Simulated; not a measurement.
Start of a relaxation of (Au,Pt) alloy cell AuPt3 (face-centred cubic start), prepared with a machine-learned potential:

```
CELL_PARAMETERS angstrom
      4.02956     4.02492     4.02956
      4.02956    -4.02492     4.02956
      4.02652    -4.02492    -4.02652
ATOMIC_POSITIONS crystal
  Pt 0.99677 0.74677 0.75000
  Au 0.24961 0.99961 0.75000
  Pt 0.99907 0.50265 0.49642
  Pt 0.49677 0.24677 0.75000
  Au 0.24959 0.75028 0.49931
  Au 0.74961 0.49961 0.75000
  Pt 0.99750 0.25775 0.25000
  Pt 0.50254 0.00554 0.49700
  Pt 0.25124 0.49531 0.25000
  Pt 0.74406 0.25171 0.49234
  Pt 0.50775 0.74750 0.25000
  Au 0.00028 0.99959 0.00069
  Pt 0.25554 0.25254 0.00300
  Pt 0.74531 0.00124 0.25000
  Pt 0.50171 0.49406 0.00766
  Pt 0.75265 0.74907 0.00358
```

All values below come from PBE (plane waves to 420 eV, PAW). No spin–orbit coupling. Its k-point mesh 6×6×6, Fermi–Dirac width 0.05 eV.

Held fixed: nothing of the cell; free forces relaxed under 0.03 eV/Å.

**Question.** What does it relax into, and how much energy is released?

**Answer.** The energy falls by 0.019 eV, and the end has space group Fmm2, which the start had and the run cannot lower.

```
CELL_PARAMETERS angstrom
      4.02182     4.00714     4.02182
      4.02182    -4.00714     4.02182
      4.01760    -4.00714    -4.01760
ATOMIC_POSITIONS crystal
  Pt 0.99677 0.74677 0.75000
  Au 0.24926 0.99926 0.75000
  Pt 0.99926 0.50193 0.49733
  Pt 0.49677 0.24677 0.75000
  Au 0.25005 0.75030 0.49975
  Au 0.74926 0.49926 0.75000
  Pt 0.99823 0.25749 0.25000
  Pt 0.50174 0.00487 0.49686
  Pt 0.25115 0.49747 0.25000
  Pt 0.74450 0.25096 0.49354
  Pt 0.50749 0.74823 0.25000
  Au 0.00030 0.00005 0.00025
  Pt 0.25487 0.25174 0.00314
  Pt 0.74747 0.00115 0.25000
  Pt 0.50096 0.49450 0.00646
  Pt 0.75193 0.74926 0.00267
```
